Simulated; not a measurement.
## WC under a change: tensor shear ε_xy = +2.23 %

Take WC (space group P-6m2, No. 187; a = 2.923 Å, c = 2.846 Å; relaxed with 0.1 eV smearing) as the base. Axes: x lies along a and z along c of the hexagonal cell.

It is then changed as follows: tensor shear ε_xy = +2.23 % (engineering shear γ = 0.0446); the atoms relax in the strained cell.

All numbers come from PBE (plane waves to 420 eV, PAW, no SOC), earlier PAW set. Γ-centred 23×23×20 mesh, Fermi–Dirac width 0.1 eV.

The volume per atom is nearly the same (10.53 Å³ against 10.52 Å³) and the space group becomes Pm (No. 6) (base: P-6m2 (No. 187)). The shortest interatomic distance shrinks by 0.015 Å to 2.192 Å and the energy grows by 15 meV/atom. The pressure (mean of the normal stresses, compression positive) goes from zero to 0.4 GPa and the band gap remains zero. The stress (xx, yy, zz, yz, xz, xy; compression positive) is (0.1, 1.2, -0.1, 0.0, 0.0, -10.6) GPa.

Final structure:

```yaml
crystal:
  lattice:
    - [2.92257, 0.06517, 0.00000]
    - [-1.40484, 2.49843, 0.00000]
    - [0.00000, 0.00000, 2.84637]
  atoms:
    - { symbol: W, position: [0.00225, 0.99977, 0.00000] }
    - { symbol: C, position: [0.66442, 0.33356, 0.50000] }
```

Stability against distortions was not tested. All final runs are without spin polarisation.

The program is a quantum-chemistry and plane-wave code.
